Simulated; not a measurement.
# AlCo under a change: H interstitial (started 1.49 Å from the nearest host atom), symmetric start

Consider an 8-atom supercell of AlCo in the CsCl type structure (space group Pm-3m, No. 221; a = 2.8228 Å; non-magnetic) at its relaxed geometry.

Perturbation: a neutral H interstitial (started 1.49 Å from the nearest host atom), symmetric start, atoms relaxed at fixed cell.

The values are results of PBEsol, without spin-orbit coupling, not measurements. Γ-centred 9×9×9 mesh, Fermi–Dirac width 0.05 eV.

```yaml
largest_displacement_of_a_host_atom_from_its_site_in_the_perfect_cell: 0.10 Å
final_site_of_the_added_atom: 2 Co at 1.51 Å and 4 Al at 2.00 Å (octahedral)
```

The magnetic state is the one reached from the starting moments; the real material's order can differ, and small cells can't hold many antiferromagnetic ones. In so small a cell the defect repeats every few ångströms: this is an ordered compound, not a dilute defect. The H atom left its starting site (cell symmetry Imm2) and relaxed to the more symmetric octahedral one (I4/mmm). No start without symmetry was tried, so it may sit on a saddle. Seeded moments were not kept for the base. Spin-polarised in the final run: H interstitial (started 1.49 Å from the nearest host atom); the other runs are not. The defect cell is spin-polarised and ends with 0.6 μB, a fractional moment that hangs on the mesh and smearing.
